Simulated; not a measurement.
This concerns the formation energy of Mo2SiC (P6₃/mmc) from the elements. Reaction: C (graphite) + Si (diamond) + 2 Mo (bcc) → Mo2SiC (P6₃/mmc). The sign is products less reactants. The value is per atom of the solid.

Mo2SiC (P6₃/mmc), 8 atoms in the cell; this is a structure built by hand that this text hasn't matched to a measured one; spin state with PBE: run without spin, k-point mesh 12×12×4 on the run's own vectors.
```yaml
crystal:
  lattice:
    - [3.06665, 0.00000, 0.00000]
    - [-1.53333, 2.65580, 0.00000]
    - [0.00000, 0.00000, 12.32201]
  atoms:
    - { symbol: Si, position: [0.66667, 0.33333, 0.25000] }
    - { symbol: Si, position: [0.33333, 0.66667, 0.75000] }
    - { symbol: Mo, position: [0.66667, 0.33333, 0.90580] }
    - { symbol: Mo, position: [0.33333, 0.66667, 0.09420] }
    - { symbol: Mo, position: [0.33333, 0.66667, 0.40580] }
    - { symbol: Mo, position: [0.66667, 0.33333, 0.59420] }
    - { symbol: C, position: [0.00000, 0.00000, 0.00000] }
    - { symbol: C, position: [0.00000, 0.00000, 0.50000] }
```

C (graphite, P6₃/mmc), 4 atoms in the cell, k-point mesh 18×18×6 on the run's own vectors. Conventional cell: a = b = 2.465 Å, c = 6.742 Å, α = β = 90.00°, γ = 120.00°.

Si (diamond, Fd-3m), 2 atoms in the cell, k-point mesh 10×10×10 on the run's own vectors. Conventional cell: a = 5.4214 Å, b = 5.4214 Å, c = 5.4214 Å, α = 90.00°, β = 90.00°, γ = 90.00°.

Mo (bcc, Im-3m), 1 atom in the cell; spin state with PBE: run without spin, k-point mesh 26×26×26 on the run's own vectors. Conventional cell: a = 3.1308 Å, b = 3.1308 Å, c = 3.1308 Å, α = 90.00°, β = 90.00°, γ = 90.00°.

Plane-wave PAW calculations with the program, its default PAW set, cutoff 420 eV, 500 eV for r2SCAN. The structures are at rest with PBE+D3(BJ); other levels are single points on them. Neutral cells; Fermi-Dirac smearing of at most 0.10 eV in the solids, energies taken to zero width. The lattices are those relaxed with PBE+D3(BJ), so at other levels the solids can be strained, which adds to the spread. A dispersion term (D3(BJ), or D4 for r2SCAN) was computed beside these levels and is taken off wherever the name lacks it. Nuclei at rest; no vibrational terms. Cells are local rest points, mostly with their start's symmetry.

Predict the value from PBE+D3(BJ).

-0.17 eV/atom, for C (graphite) + Si (diamond) + 2 Mo (bcc) → Mo2SiC (P6₃/mmc).

How does the value move with the functional?


| Method | value (eV/atom) | less PBE+D3(BJ) |
|---|---|---|
| r2SCAN | -0.10 | 0.07 |
| r2SCAN+D4 | -0.12 | 0.05 |

The levels span 0.07 eV/atom, from PBE+D3(BJ) (-0.17) to r2SCAN (-0.10).
